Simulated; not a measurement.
The slab is alpha-Al2O3(0001), fully hydroxylated, (sqrt3 x sqrt3)R30 cell, 3 oxygen layers, lowest OH layer fixed; cell 8.3 x 8.3 Å at 120°; about 4 Å thick over its heavy atoms, 18 atoms held. Level of theory: PBE-D3(BJ) (plane waves to 420 eV, PAW). Sampling: 1x1x1 k points. The slab states were run without spin polarisation. A thicker slab, a larger cell or a denser mesh can move such energies by a tenth of an eV or more. No zero-point or entropy terms are included. Relaxed states are local minima reached from one prepared geometry each.

Two relaxed structures of one slab, which carries what is left from the surface left by an earlier step (AlCl3 exchanges a ligand with a surface O-H group and HCl forms), after HCl has left, and one H2O molecule (b atoms). Only atoms near the reacting site are listed. First:

```csv
atom,x (Å),y (Å),z (Å)
O(1),-1.756,2.783,6.279
O(3),-3.805,4.200,6.212
O(7),-3.963,1.553,6.329
Al(9),-2.416,1.380,5.250
Al(13),-2.412,4.193,4.951
H(49),-0.796,2.798,6.469
H(53),-1.410,0.219,7.095
H(54),-1.656,5.187,7.073
H(55),-4.683,2.119,5.954
Al(a0),-3.314,3.050,7.482
Cl(a2),-2.014,4.249,8.944
Cl(a3),-5.190,3.095,8.804
O(b0),-2.611,1.447,8.631
H(b1),-2.229,1.942,9.389
H(b2),-3.382,0.955,8.971
```

Second:

| atom | x (Å) | y (Å) | z (Å) |
|---|---|---|---|
| O(1) | -1.783 | 2.802 | 6.287 |
| O(3) | -3.790 | 4.251 | 6.212 |
| O(7) | -3.957 | 1.550 | 6.419 |
| Al(9) | -2.421 | 1.384 | 5.268 |
| Al(13) | -2.395 | 4.204 | 4.966 |
| H(49) | -0.829 | 2.791 | 6.503 |
| H(53) | -1.386 | 0.173 | 7.110 |
| H(54) | -1.415 | 5.159 | 7.098 |
| H(55) | -4.793 | 1.972 | 6.077 |
| Al(a0) | -3.477 | 3.032 | 7.414 |
| Cl(a2) | -0.269 | 4.472 | 8.894 |
| Cl(a3) | -5.188 | 3.436 | 8.811 |
| O(b0) | -2.373 | 2.632 | 8.850 |
| H(b1) | -1.497 | 3.290 | 8.925 |
| H(b2) | -2.850 | 2.685 | 9.698 |

Q: Which bonds form, break or change markedly between them, and what is the energy change?

A: 
| pair | first (Å) | second (Å) | change |
|---|---|---|---|
| Al(a0)-Cl(a2) | 2.30 | 3.81 | breaks |
| Al(a0)-O(b0) | 2.09 | 1.85 | tightens |
| Cl(a2)-H(b1) | 2.36 | 1.70 | shortens to a strong hydrogen bond |
| O(b0)-H(b1) | 0.98 | 1.10 | stretches, does not break |
Energy change +0.22 eV. The bond Al(a0)-O(7) to the surface tightens too.

Here AlCl3 is the monomer.
